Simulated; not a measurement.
Take BAs in the zinc blende structure (space group F-43m, No. 216) as the base.

```
CELL_PARAMETERS angstrom
      0.00000     2.40463     2.40463
      2.40463     0.00000     2.40463
      2.40463     2.40463     0.00000
ATOMIC_POSITIONS crystal
  B  0.00000 0.00000 0.00000
  As 0.25000 0.25000 0.25000
```

Cartesian axes are those of the cell as printed.

Level of theory: PBE, without spin-orbit coupling.

Base values:

Valence-band top at Γ: 0.00, 0.00, 0.00 eV
Valley order: a point along ⟨100⟩, about 1.1 Å⁻¹ from Γ 1.21 eV; L along ⟨111⟩ 2.57 eV
Pressure: 0.00 GPa

The change: compressive biaxial strain of 0.42 % in the plane normal to [111], as in epitaxy on a mismatched substrate; the out-of-plane cell vector and the atoms relax.

Question: How does this affect the valence-band top at Γ?

Answer: The valence-band top at Γ (three highest levels, from the VBM) changes from 0.00, 0.00, 0.00 eV to 0.00, 0.00, -0.04 eV.

Question: How does this affect the valley order?

Answer: The valley order (the lowest conduction-band minima on the path, energy above the VBM, named in the base's zone) goes from a point along ⟨100⟩, about 1.1 Å⁻¹ from Γ 1.21 eV; L along ⟨111⟩ 2.57 eV to a point along [100], about 1.1 Å⁻¹ from Γ 1.19 eV; L along [1-11] 2.58 eV; L along [111] 2.67 eV.

Question: What happens to the out-of-plane strain?

Answer: The out-of-plane strain is +0.09 %.

Question: How does this affect the pressure?

Answer: The pressure (mean of the normal stresses, compression positive) goes from zero to 1.01 GPa.

The levels and masses belong to the bands next to the band gap. Whether these cells are dynamically stable was not tested.
